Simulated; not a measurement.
A 55-atom cell of Al interstitial in NiAl (Pm-3m), charge 0, off equilibrium (a step of a relaxation). All values below come from PBE, PAW (plane waves to 420 eV). 4×4×4 shifted k-points, no spin polarisation. The relaxation began from host sites. No random moves were made, so the site's symmetry is held. Other starts of this defect can end lower.

```
55
Lattice="8.679 0.000 0.000 0.000 8.679 0.000 0.000 0.000 8.679" Properties=species:S:1:pos:R:3 pbc="T T T"
Al     1.811     1.605     1.446
Ni     0.000    -0.110    -0.286
Al     1.463     1.458     4.357
Ni     0.000    -0.110     3.179
Al     1.463     1.458     7.215
Ni     0.000    -0.003     5.786
Al     1.452     4.349     1.446
Ni     0.000     2.855     0.039
Al     1.443     4.337     4.339
Ni     0.000     2.855     2.854
Al     1.443     4.337     7.233
Ni     0.000     2.894     5.786
Al     1.453     7.216     1.446
Ni     0.000     5.786    -0.003
Al     1.471     7.204     4.366
Ni     0.000     5.786     2.896
Al     1.471     7.204     7.206
Ni     0.000     5.777     5.786
Al     4.340     1.449     1.446
Ni     2.898    -0.010    -0.013
Al     4.340     1.446     4.343
Ni     2.898    -0.010     2.905
Al     4.340     1.446     7.229
Ni     2.900     0.000     5.786
Al     4.340     4.348     1.446
Ni     2.923     2.925    -0.029
Al     4.340     4.349     4.347
Ni     2.923     2.925     2.922
Al     4.340     4.349     7.225
Ni     2.897     2.899     5.786
Al     4.340     7.233     1.446
Ni     2.896     5.787    -0.001
Al     4.340     7.229     4.343
Ni     2.896     5.787     2.894
Al     4.340     7.229     7.229
Ni     2.898     5.779     5.786
Al     6.868     1.605     1.446
Ni     5.780    -0.010    -0.013
Al     7.216     1.458     4.357
Ni     5.780    -0.010     2.905
Al     7.216     1.458     7.215
Ni     5.779     0.000     5.786
Al     7.227     4.349     1.446
Ni     5.756     2.925    -0.029
Al     7.236     4.337     4.339
Ni     5.756     2.925     2.922
Al     7.236     4.337     7.233
Ni     5.782     2.899     5.786
Al     7.226     7.216     1.446
Ni     5.783     5.787    -0.001
Al     7.208     7.204     4.366
Ni     5.783     5.787     2.894
Al     7.208     7.204     7.206
Ni     5.780     5.779     5.786
Al     0.000     0.702     1.446
```

### Question
Which atoms (counted from 1) feel the largest forces, and how much energy is released by the end of this relaxation?

### Answer

```tsv
atom	Fx	Fy	Fz	size (eV/Å)
Al1	4.31	2.35	0.00	4.91
Al37	-4.31	2.35	0.00	4.91
Ni4	0.00	-1.90	4.21	4.62
Ni2	0.00	-1.90	-4.21	4.62
```
Relaxation lowers the energy by 2.85 eV.
